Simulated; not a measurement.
**ZnS: response to strain**

Base system: ZnS in the zinc blende structure (space group F-43m, No. 216; a = 5.443 Å). Axes: x, y, z lie along the cube axes.

Strains are applied to the cell and any free atomic positions relax; under biaxial strain the out-of-plane vector relaxes too; under stress the whole cell relaxes.

Levels (PAW, earlier PAW set): PBE (420 eV, without spin-orbit coupling); r2SCAN (500 eV, no spin-orbit coupling).

The base cell above is that of PBE; each level relaxes its own structures.

Notes on the quantities. energy relative to the base: free energy F.

| case | energy relative to the base, PBE | energy relative to the base, r2SCAN |
|---|---|---|
| biaxial strain −1.25 %, plane normal [001], relaxed out of plane | +1.8 meV/atom | … |
| isotropic strain +1.88 % | +13 meV/atom | … |
| uniaxial strain ε_xx = −0.38 % | +0.1 meV/atom | +0.1 meV/atom |
| uniaxial strain ε_yy = +0.56 % | +0.2 meV/atom | +0.2 meV/atom |
| uniaxial stress, 1 GPa compression along z | +1.2 meV/atom | +1.1 meV/atom |

Problem. What belongs in the blanks?

Solution. 
- biaxial strain −1.25 %, plane normal [001], relaxed out of plane, energy relative to the base, r2SCAN: +1.9 meV/atom
- isotropic strain +1.88 %, energy relative to the base, r2SCAN: +14 meV/atom

The two levels differ by at most about 1.3 meV/atom. They put the cases in the same order.

Stability under load was not tested beyond the relaxation.
